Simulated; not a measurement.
Base system: YPt$_{3}$ in the Cu3Au type structure (space group Pm-3m, No. 221; a = 4.0634 Å; relaxed with 0.1 eV smearing). Axes: x, y, z lie along the cube axes.

Calculations: PBEsol (PAW, without spin-orbit coupling).

Before the change:

| Item | Value |
|---|---|
| Pressure | 0.0 GPa |
| Shortest interatomic distance | 2.873 Å |

It is then changed as follows: the cell is stretched by 1.61 % along z with no lateral relaxation, atoms relaxed at fixed cell.

Task: How does this affect the pressure?

Result: The pressure (mean of the normal stresses, compression positive) goes from zero to -3.0 GPa.

Task: What happens to the energy relative to the base?

Result: The energy increases by 3.7 meV/atom.

Task: What happens to the shortest interatomic distance?

Result: The shortest interatomic distance stays 2.873 Å.

The cells carry an imposed strain or load. No phonon test of stability was made. The final runs are not spin-polarised.
